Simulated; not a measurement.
## ZnSn2O (model structure, started from the BC2N type, R3m, No. 160, 4 atoms in the cell)

The numbers are results of r²SCAN (plane waves, PAW), not measurements.

Numerical settings: plane-wave cutoff 560 eV, 18×18×18 k mesh, Fermi–Dirac smearing 0.05 eV, scalar-relativistic PAW data made under PBE.

Cell (relaxed at this level):

```yaml
crystal:
  lattice:
    - [1.96044, 1.13186, 6.74198]
    - [-1.96044, 1.13186, 6.74198]
    - [0.00000, -2.26373, 6.74198]
  atoms:
    - { symbol: Zn, position: [0.97183, 0.97183, 0.97183] }
    - { symbol: O, position: [0.87333, 0.87333, 0.87333] }
    - { symbol: Sn, position: [0.52563, 0.52563, 0.52563] }
    - { symbol: Sn, position: [0.37916, 0.37916, 0.37916] }
```

```
Item             Result
--------  -------------
band gap  zero (no gap)
```

Note: the relaxation could raise the start's symmetry but not lower it, so the cell can be a saddle point.

Spin–orbit coupling is not included; it can open a gap where bands touch, and shift volumes and moduli.

The computed numbers hold no vibrational or temperature effects.

The result took very roughly 30 core-minutes.

A model structure was made by putting elements into a prototype or built by hand; it is no filed structure, need not be a known phase, and can be a saddle point held by its symmetry.
